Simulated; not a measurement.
The parent structure is Hf in the hcp (Mg type) structure (space group P6_3/mmc, No. 194; a = 3.204 Å, c = 5.073 Å; relaxed with 0.1 eV smearing). Axes: x lies along a and z along c of the hexagonal cell.

Calculations: PBE/PAW, spin-orbit coupling left out.

For the base:

The shortest interatomic distance is 3.139 Å.

The change: uniaxial strain ε_zz = −0.50 %, all other strain components held at zero; the atoms relax in the strained cell.

**Question.** What does the calculation give for the shortest interatomic distance and stress after the change?

**Answer.** The shortest interatomic distance decreases by 0.010 Å, from 3.139 Å to 3.129 Å; the stress (xx, yy, zz, yz, xz, xy; compression positive) comes out as (0.3, 0.3, 1.0, 0.0, 0.0, 0.0) GPa.

Stability against distortions was not tested. The final runs are not spin-polarised.
